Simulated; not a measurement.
For TiO₂ (Pbcn, No. 60, 12 atoms in the cell; start mp-1439; high-pressure phase), PBEsol (plane waves, PAW) gives:

- cohesive energy = 7.33 eV/atom
- band gap = 2.66 eV

Task: What does r²SCAN+rVV10 (plane waves, PAW) give for the same quantities?

Result: 
- cohesive energy: 6.92 eV/atom (falls by 0.41 eV/atom)
- band gap: 3.06 eV (grows by 0.40 eV)

Changes are worked out from the printed values. Cohesive energies are relative to spin-polarised free atoms; at both levels the Ti atom has a moment of 4 μB (a quintet), whereas its measured ground state is a triplet.

Unless a cell is named, each level is at its own relaxed cell (PBEsol 10.14, r²SCAN+rVV10 10.16 Å³/atom).

Density-functional gaps are differences of (generalised) Kohn–Sham levels.

Caveats: the relaxation could not lower the start's symmetry, so the cell can be a saddle point above a distorted one (PBEsol, r²SCAN+rVV10). The program's density-functional and Hartree–Fock values are scalar-relativistic unless marked +SOC, with PAW data made under PBE.

A start named mp-… is a Materials Project structure, which need not be a measured phase.
